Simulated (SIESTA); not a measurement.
Worked example: self-consistent single point of SiS2 (I-42d, 6 atoms in the cell) in SIESTA

Method of the run: SIESTA with LDA PW92, numerical atomic orbitals TZP, PseudoDojo LDA standard norm-conserving potentials (rewritten from UPF to PSML).

Input:

```
# files in the folder: Si.psml S.psml (PseudoDojo LDA standard)
SystemName  SiS2
SystemLabel SiS2

NumberOfAtoms                6
NumberOfSpecies              2
%block ChemicalSpeciesLabel
  1 14 Si
  2 16 S
%endblock ChemicalSpeciesLabel
LatticeConstant              5.882635 Ang
%block LatticeVectors
    -0.474874440    0.474874440    0.740937522
     0.474874440   -0.474874440    0.740937522
     0.474874440    0.474874440   -0.740937522
%endblock LatticeVectors
AtomicCoordinatesFormat      Bohr
%block AtomicCoordinatesAndAtomicSpecies
     0.000000000    5.278974496    4.118341559  1
     0.000000000    0.000000000    0.000000000  1
     2.639487248    2.291180511   -2.059170780  2
     2.291180511    7.918461743    2.059170780  2
     2.639487248    2.987793985    6.177512339  2
     2.987793985   -2.639487248   10.295853899  2
%endblock AtomicCoordinatesAndAtomicSpecies

XC.functional                LDA
XC.authors                   PW92
PAO.BasisSize                TZP
PAO.EnergyShift              0.01 Ry
MeshCutoff                   400 Ry
%block kgrid.MonkhorstPack
    3   0   0  0.0
    0   3   0  0.0
    0   0   3  0.0
%endblock kgrid.MonkhorstPack
OccupationFunction           FD
ElectronicTemperature        50.0 meV

MaxSCFIterations             150
SCF.Mixer.Method             Pulay
SCF.Mixer.Weight             0.1
SCF.Mixer.History            8
SCF.DM.Tolerance             1.0E-04
Diag.ParallelOverK           true
WriteForces                  true
Charge.Mulliken              end
```

The program printed (abridged):

```
reinit: Reading from file input.fdf

reinit: System Name: SiS2
reinit: System Label: SiS2

coor:   Atomic-coordinates input format  =     Cartesian coordinates
coor:                                            (in Bohr units)

siesta: Atomic coordinates (Bohr) and species
siesta:      0.00000   5.27897   4.11834  1        1
siesta:      0.00000   0.00000   0.00000  1        2
siesta:      2.63949   2.29118  -2.05917  2        3
siesta:      2.29118   7.91846   2.05917  2        4
siesta:      2.63949   2.98779   6.17751  2        5
siesta:      2.98779  -2.63949  10.29585  2        6

siesta: System type = bulk

initatomlists: Number of atoms, orbitals, and projectors:      6   102   108

siesta: ******************** Simulation parameters ****************************
redata: Spin configuration                          = none
redata: Time-Reversal Symmetry                      = T
redata: Number of Atomic Species                    =        2
redata: Mesh Cutoff                                 =   400.0000 Ry
redata: Net charge of the system                    =     0.0000 |e|
redata: Min. number of SCF Iter                     =        0
redata: Max. number of SCF Iter                     =      150
redata: SCF convergence failure will abort job
redata: SCF mix quantity                            = Hamiltonian
redata: Mix DM or H after convergence               =   F
redata: Recompute H after scf cycle                 =   F
redata: Mix DM in first SCF step                    =   T
redata: No kicks to SCF
redata: DM Mixing Weight for Kicks                  =     0.5000
redata: Require Harris convergence for SCF          =   F
redata: Harris energy tolerance for SCF             =     0.000100 eV
redata: Require DM convergence for SCF              =   T
redata: DM tolerance for SCF                        =     0.000100
redata: Require EDM convergence for SCF             =   F
   [... lines left out ...]
diag: Parallel distribution                         =     1 x     1
diag: Used triangular part                          = Lower
diag: Absolute tolerance                            =  0.100E-15
diag: Orthogonalization factor                      =  0.100E-05
diag: Memory factor                                 =  1.0000

superc: Internal auxiliary supercell:     5 x     5 x     5  =     125
superc: Number of atoms, orbitals, and projectors:    750  12750  13500

                        Single-point calculation

superc: Internal auxiliary supercell:     5 x     5 x     5  =     125
superc: Number of atoms, orbitals, and projectors:    750  12750  13500

outcell: Unit cell vectors (Ang):
       -2.793513    2.793513    4.358665
        2.793513   -2.793513    4.358665
        2.793513    2.793513   -4.358665

outcell: Cell vector modules (Ang)   :    5.882635    5.882635    5.882635
outcell: Cell angles (23,13,12) (deg):    123.2976    123.2976     84.3773
outcell: Cell volume (Ang**3)        :    136.0551
new_DM -- step:     1
Initializing Density Matrix...

Attempting to read DM from file... Failed...
DM filled with atomic data:

InitMesh: MESH = 72 x 72 x 54 = 279936
InitMesh: Mesh cutoff (required, used) =   400.000   475.409 Ry

stepf: Fermi-Dirac step function
        iscf     Eharris(eV)        E_KS(eV)     FreeEng(eV)     dDmax    Ef(eV) dHmax(eV)
   scf:    1    -1436.736354    -1437.341592    -1437.341592  1.738121 -4.528513  1.827271
   scf:    2    -1437.714332    -1437.536549    -1437.536549  0.012928 -4.560536  1.407945
   scf:    3    -1437.884619    -1437.788569    -1437.788569  0.042304 -4.673091  0.149955
   scf:    4    -1437.804265    -1437.799079    -1437.799079  0.019391 -4.725470  0.090996
   scf:    5    -1437.795100    -1437.798721    -1437.798721  0.006610 -4.746929  0.098767
   scf:    6    -1437.798249    -1437.799816    -1437.799816  0.005008 -4.739359  0.060753
   scf:    7    -1437.800230    -1437.800386    -1437.800386  0.002716 -4.742053  0.019887
   scf:    8    -1437.800462    -1437.800467    -1437.800467  0.000773 -4.741795  0.006121
   scf:    9    -1437.800476    -1437.800474    -1437.800474  0.000187 -4.742055  0.000095
mix: Pulay -- inversion failed, > SVD [rank/size] 5 / 7
   scf:   10    -1437.800474    -1437.800474    -1437.800474  0.000003 -4.742047  0.000008
SCF Convergence by DM+H criterion
max |DM_out - DM_in|         :     0.0000029775
max |H_out - H_in|      (eV) :     0.0000084492
SCF cycle converged after 10 iterations

Using DM_out to compute the final energy and forces

siesta: E_KS(eV) =            -1437.8005

siesta: E_KS - E_eggbox =     -1437.8005

siesta: Atomic forces (eV/Ang):
     1    0.000114   -0.000163   -0.000324
     2   -0.000163    0.000114   -0.000324
     3   -0.000081    0.197222   -0.000020
     4    0.197222   -0.000081   -0.000020
     5   -0.000003   -0.197150    0.000016
     6   -0.197150   -0.000003    0.000016
   Tot   -0.000061   -0.000061   -0.000655
   Max    0.197222
   Res    0.092955    sqrt( Sum f_i^2 / 3N )
   Max    0.197222    constrained

Stress tensor Voigt[x,y,z,yz,xz,xy] (kbar):       33.31       33.31       35.41        0.01        0.01       -0.02
(Free)E + p*V (eV/cell)    -1440.6887
Target enthalpy (eV/cell)    -1437.8005

siesta: Program's energy decomposition (eV):
siesta: Ebs     =      -357.236072
siesta: Eions   =      2668.750525
siesta: Ena     =       928.334365
siesta: Ekin    =       507.814011
siesta: Enl     =       204.686714
siesta: Eso     =         0.000000
siesta: Edftu   =         0.000000
siesta: DEna    =        19.010172
siesta: DUscf   =         0.826555
siesta: DUext   =         0.000000
siesta: Ex      =      -373.991698
siesta: Ec      =       -55.730066
siesta: Exc     =      -429.721764
siesta: Eharris =     -1437.800474
siesta: Etot    =     -1437.800474
siesta: FreeEng =     -1437.800474

siesta: Atomic forces (eV/Ang):
siesta:      1    0.000114   -0.000163   -0.000324
siesta:      2   -0.000163    0.000114   -0.000324
siesta:      3   -0.000081    0.197222   -0.000020
siesta:      4    0.197222   -0.000081   -0.000020
siesta:      5   -0.000003   -0.197150    0.000016
siesta:      6   -0.197150   -0.000003    0.000016
siesta: ----------------------------------------
siesta:    Tot   -0.000061   -0.000061   -0.000655

siesta: Stress tensor (static) (eV/Ang**3):
siesta:     0.020793   -0.000012    0.000006
siesta:    -0.000012    0.020793    0.000006
siesta:     0.000006    0.000006    0.022099

   [... lines left out ...]
siesta: Cell volume =        136.055116 Ang**3
siesta:         -34.01181768        -33.44139570  kBar
   [... lines left out ...]

              0.157
   2  4.422   0.586   0.049   0.459   0.700   0.553   0.701   0.325   0.315
              0.325  -0.208  -0.106  -0.208   0.246   0.182   0.166   0.182

              0.157

Species: S
Atom  Qatom  Qorb
               3s      3s      3s      3py     3pz     3px     3py     3pz
               3px     3py     3pz     3px     3Pdxy   3Pdyz   3Pdz2   3Pdxz
               3Pdx2-y2
   3  5.789   1.171  -0.054   0.486   1.168   0.985   0.864  -0.027   0.020
              0.095   0.256   0.385   0.312   0.037   0.030   0.013   0.026

              0.022
   4  5.789   1.171  -0.054   0.486   0.864   0.985   1.168   0.095   0.020
             -0.027   0.312   0.385   0.256   0.037   0.026   0.013   0.030

              0.022
   5  5.789   1.171  -0.054   0.486   1.168   0.985   0.864  -0.027   0.020
              0.095   0.256   0.385   0.312   0.037   0.030   0.013   0.026

              0.022
   6  5.789   1.171  -0.054   0.486   0.864   0.985   1.168   0.095   0.020
             -0.027   0.312   0.385   0.256   0.037   0.026   0.013   0.030

              0.022

mulliken: Qtot =       32.000

Mulliken Atomic Populations:
Atom #   charge [q] valence [e]  Species
     1    -0.422217    4.422217  Si
     2    -0.422217    4.422217  Si
     3     0.211109    5.788891  S
     4     0.211109    5.788891  S
     5     0.211108    5.788892  S
     6     0.211108    5.788892  S
 Total     0.000000
```

The run converged in 10 iterations.

The starting cell comes from a database of computed structures (which also holds hypothetical and non-ambient phases and stackings), without a prior relaxation at this level. Its lattice was rescaled by up to half a per cent. Values carry the incompleteness of an atom-centred basis. With a pressure of about -3 GPa the cell is away from its equilibrium volume at this level.

Cost on one core of a shared machine: roughly 30 s.
